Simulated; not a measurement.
A structure of Pt-slab on ZrN(111), Zr-ended-slab (a run towards one local minimum of the spacing) (the planes next to the gap being Zr below and Pt above; layers strained to one cell) off equilibrium:

```yaml
crystal:
  lattice:
    - [5.55964, 0.00000, 0.00000]
    - [-2.77982, 4.81479, 0.00000]
    - [0.00000, 0.00000, 35.37800]
  atoms:
    - { symbol: Zr, position: [0.33333, 0.33333, 0.25440] }
    - { symbol: Zr, position: [0.66667, 0.00000, 0.25440] }
    - { symbol: Zr, position: [0.00000, 0.66667, 0.25440] }
    - { symbol: N, position: [0.33333, 0.00000, 0.29177] }
    - { symbol: N, position: [0.66667, 0.66667, 0.29177] }
    - { symbol: N, position: [0.00000, 0.33333, 0.29177] }
    - { symbol: Zr, position: [0.00000, 0.00000, 0.32914] }
    - { symbol: Zr, position: [0.33333, 0.66667, 0.32914] }
    - { symbol: Zr, position: [0.66667, 0.33333, 0.32914] }
    - { symbol: N, position: [0.33333, 0.33333, 0.36651] }
    - { symbol: N, position: [0.66667, 0.00000, 0.36651] }
    - { symbol: N, position: [0.00000, 0.66667, 0.36651] }
    - { symbol: Zr, position: [0.33333, 0.00000, 0.40388] }
    - { symbol: Zr, position: [0.66667, 0.66667, 0.40388] }
    - { symbol: Zr, position: [0.00000, 0.33333, 0.40388] }
    - { symbol: N, position: [0.00000, 0.00000, 0.44125] }
    - { symbol: N, position: [0.33333, 0.66667, 0.44125] }
    - { symbol: N, position: [0.66667, 0.33333, 0.44125] }
    - { symbol: Zr, position: [0.33333, 0.33333, 0.47863] }
    - { symbol: Zr, position: [0.66667, 0.00000, 0.47863] }
    - { symbol: Zr, position: [0.00000, 0.66667, 0.47863] }
    - { symbol: Pt, position: [0.33333, 0.16667, 0.55320] }
    - { symbol: Pt, position: [0.33333, 0.66667, 0.55320] }
    - { symbol: Pt, position: [0.83333, 0.16667, 0.55320] }
    - { symbol: Pt, position: [0.83333, 0.66667, 0.55320] }
    - { symbol: Pt, position: [0.50000, 0.50000, 0.61733] }
    - { symbol: Pt, position: [0.50000, 0.00000, 0.61733] }
    - { symbol: Pt, position: [0.00000, 0.50000, 0.61733] }
    - { symbol: Pt, position: [0.00000, 0.00000, 0.61733] }
    - { symbol: Pt, position: [0.66667, 0.33333, 0.68147] }
    - { symbol: Pt, position: [0.66667, 0.83333, 0.68147] }
    - { symbol: Pt, position: [0.16667, 0.33333, 0.68147] }
    - { symbol: Pt, position: [0.16667, 0.83333, 0.68147] }
    - { symbol: Pt, position: [0.33333, 0.16667, 0.74560] }
    - { symbol: Pt, position: [0.33333, 0.66667, 0.74560] }
    - { symbol: Pt, position: [0.83333, 0.16667, 0.74560] }
    - { symbol: Pt, position: [0.83333, 0.66667, 0.74560] }
```

These are PBE+D3(BJ) (plane waves to 420 eV, PAW) values and carry that method's errors. Spin–orbit coupling is left out. Its k-point mesh 7×7×1, Fermi–Dirac width 0.05 eV. A dipole correction is on.

Problem. What forces act on the atoms (eV/Å, in the order given)?

Solution. 
```json
[
 {"atom": "Zr1", "Fx": "0.001", "Fy": "0.002", "Fz": "0.798"},
 {"atom": "Zr2", "Fx": "-0.002", "Fy": "0.000", "Fz": "0.798"},
 {"atom": "Zr3", "Fx": "0.001", "Fy": "-0.002", "Fz": "0.798"},
 {"atom": "N4", "Fx": "0.001", "Fy": "-0.001", "Fz": "-0.144"},
 {"atom": "N5", "Fx": "-0.001", "Fy": "-0.001", "Fz": "-0.144"},
 {"atom": "N6", "Fx": "0.000", "Fy": "0.001", "Fz": "-0.144"},
 {"atom": "Zr7", "Fx": "0.000", "Fy": "0.000", "Fz": "-1.131"},
 {"atom": "Zr8", "Fx": "0.000", "Fy": "0.000", "Fz": "-1.065"},
 {"atom": "Zr9", "Fx": "0.000", "Fy": "0.000", "Fz": "-1.122"},
 {"atom": "N10", "Fx": "-0.002", "Fy": "-0.001", "Fz": "-0.009"},
 {"atom": "N11", "Fx": "0.002", "Fy": "-0.001", "Fz": "-0.009"},
 {"atom": "N12", "Fx": "0.000", "Fy": "0.002", "Fz": "-0.009"},
 {"atom": "Zr13", "Fx": "-0.023", "Fy": "0.009", "Fz": "1.086"},
 {"atom": "Zr14", "Fx": "0.019", "Fy": "0.015", "Fz": "1.086"},
 {"atom": "Zr15", "Fx": "0.004", "Fy": "-0.024", "Fz": "1.086"},
 {"atom": "N16", "Fx": "0.000", "Fy": "0.000", "Fz": "0.275"},
 {"atom": "N17", "Fx": "0.000", "Fy": "0.000", "Fz": "-0.115"},
 {"atom": "N18", "Fx": "0.000", "Fy": "0.000", "Fz": "0.280"},
 {"atom": "Zr19", "Fx": "-0.235", "Fy": "0.357", "Fz": "0.915"},
 {"atom": "Zr20", "Fx": "-0.191", "Fy": "-0.382", "Fz": "0.915"},
 {"atom": "Zr21", "Fx": "0.426", "Fy": "0.025", "Fz": "0.915"},
 {"atom": "Pt22", "Fx": "0.150", "Fy": "-0.276", "Fz": "-1.455"},
 {"atom": "Pt23", "Fx": "0.000", "Fy": "0.000", "Fz": "-1.949"},
 {"atom": "Pt24", "Fx": "0.164", "Fy": "0.268", "Fz": "-1.455"},
 {"atom": "Pt25", "Fx": "-0.314", "Fy": "0.008", "Fz": "-1.455"},
 {"atom": "Pt26", "Fx": "-0.071", "Fy": "-0.111", "Fz": "0.305"},
 {"atom": "Pt27", "Fx": "0.132", "Fy": "-0.006", "Fz": "0.305"},
 {"atom": "Pt28", "Fx": "-0.061", "Fy": "0.117", "Fz": "0.305"},
 {"atom": "Pt29", "Fx": "0.000", "Fy": "0.000", "Fz": "0.226"},
 {"atom": "Pt30", "Fx": "0.000", "Fy": "0.000", "Fz": "-0.179"},
 {"atom": "Pt31", "Fx": "0.017", "Fy": "-0.014", "Fz": "-0.182"},
 {"atom": "Pt32", "Fx": "-0.020", "Fy": "-0.008", "Fz": "-0.182"},
 {"atom": "Pt33", "Fx": "0.003", "Fy": "0.022", "Fz": "-0.182"},
 {"atom": "Pt34", "Fx": "0.002", "Fy": "0.012", "Fz": "0.209"},
 {"atom": "Pt35", "Fx": "0.000", "Fy": "0.000", "Fz": "0.216"},
 {"atom": "Pt36", "Fx": "-0.011", "Fy": "-0.005", "Fz": "0.209"},
 {"atom": "Pt37", "Fx": "0.010", "Fy": "-0.007", "Fz": "0.209"}
]
```
